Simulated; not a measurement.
The reference is Al₂Cu (space group I4/mcm, No. 140; a = 6.0596 Å, c = 4.8745 Å). Axes: x, y, z lie along a, b, c of the conventional cell.

Structures relaxed with plane-wave PAW DFT at the PBE level (unnamed code 420 eV), without spin-orbit coupling.

Base:

Simulated powder pattern, Mo Kα, λ = 0.71073 Å (kinematic, ideal powder, no thermal factors, no anomalous dispersion; the 14 strongest lines at most, above 2 %, up to 2θ = 40°):

```tsv
2θ (°)	I/Imax (%)	hkl
9.51	100	(110)
13.47	35	(200)
17.26	56	(211)
19.10	38	(220)
19.31	88	(112)
21.37	87	(310)
21.57	73	(202)
25.52	19	(222)
27.29	13	(312)
29.55	12	(213)
30.41	21	(420)
32.07	27	(402)
33.52	32	(332)
38.86	14	(512)
```

After one change:

Simulated powder pattern, Mo Kα, λ = 0.71073 Å (kinematic, ideal powder, no thermal factors, no anomalous dispersion; the 14 strongest lines at most, above 2 %, up to 2θ = 40°):

```tsv
2θ (°)	I/Imax (%)
9.60	100
13.59	34
17.34	56
19.24	89
19.27	38
21.54	75
21.57	85
25.56	19
27.36	13
29.44	12
30.69	20
32.21	27
33.68	31
39.10	19
```

Which change produced these results?
(A) biaxial strain +0.91 %, plane normal [001], relaxed out of plane
(B) tensor shear ε_xz = +3.27 %
(C) isotropic strain −1.86 %
(D) biaxial strain −0.88 %, plane normal [001], relaxed out of plane

D, biaxial strain −0.88 %, plane normal [001], relaxed out of plane. Its volume per atom is 14.77 Å³ against 14.92 Å³, and its space group is I4/mcm (No. 140).

A biaxial case was relaxed in a doubled cell and then solved in the primitive one. Whether these cells are dynamically stable was not tested. The final runs are not spin-polarised.
